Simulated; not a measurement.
```yaml
crystal:
  lattice:
    - [4.05797, 0.00000, 0.00000]
    - [-2.02898, 3.51430, 0.00000]
    - [0.00000, 0.00000, 19.94226]
  atoms:
    - { symbol: Ga, position: [0.00000, 0.00000, 0.99988] }
    - { symbol: As, position: [0.00000, 0.00000, 0.12526] }
    - { symbol: Ga, position: [0.66667, 0.33333, 0.16703] }
    - { symbol: As, position: [0.66667, 0.33333, 0.29164] }
    - { symbol: Ga, position: [0.33333, 0.66667, 0.33328] }
    - { symbol: As, position: [0.33333, 0.66667, 0.45790] }
    - { symbol: Ga, position: [0.00000, 0.00000, 0.49988] }
    - { symbol: As, position: [0.00000, 0.00000, 0.62526] }
    - { symbol: Ga, position: [0.33333, 0.66667, 0.66703] }
    - { symbol: As, position: [0.33333, 0.66667, 0.79164] }
    - { symbol: Ga, position: [0.66667, 0.33333, 0.83328] }
    - { symbol: As, position: [0.66667, 0.33333, 0.95790] }
```

Level of theory: PBE (plane waves to 420 eV, PAW). No spin–orbit coupling; PBE gaps are too small against experiment. Its k-point mesh 12×12×2, Fermi–Dirac width 0.01 eV.

Problem. Which polytype is this, and how does it compare with the cubic form?

Solution. GaAs 6H (hcchcc), stacking ACBABC, hexagonality 33 %, space group P6_3mc (a stacking that need not occur in nature); +3.8 meV/atom against 3C, layer spacing over a = 0.8191 (ideal 0.8165).
